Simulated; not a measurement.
Strongest site found for several adsorbates on tetragonal WSi2 (001) (Si on top).

The numbers are results of PBE (plane waves to 420 eV, PAW), not measurements.

Counted are starts at which the adsorbate stayed whole and on top. Thin slabs; no dispersion, zero-point or thermal terms; negative values mean binding.

| adsorbate, area an adsorbate | reference | bonded to | E_ads (eV) | shortest bond to the host (Å) |
|---|---|---|---|---|
| La, 42 Å² | an atom of fcc La | 4 Si + W | -1.68 | 2.93 |
| O, 42 Å² | ½ O2(g) | 2 Si | [?] | 1.77 |
| F, 10 Å² | ½ F2(g) | Si | -4.31 | 1.61 |
| O, 10 Å² | ½ O2(g) | 2 Si | -2.47 | 1.83 |
| Cl, 42 Å² | ½ Cl2(g) | Si | -2.19 | 2.10 |
| F, 42 Å² | ½ F2(g) | Si | [?] | 1.63 |
| N, 42 Å² | ½ N2(g) | 2 Si + 2 W | [?] | 1.78 |
| H, 42 Å² | ½ H2(g) | Si | -0.58 | 1.50 |
| Cl, 10 Å² | ½ Cl2(g) | Si | -2.01 | 2.06 |

Task: Complete the blanks.

Result: 
- O, 42 Å², E_ads (eV): -2.75
- F, 42 Å², E_ads (eV): -4.35
- N, 42 Å², E_ads (eV): -0.79
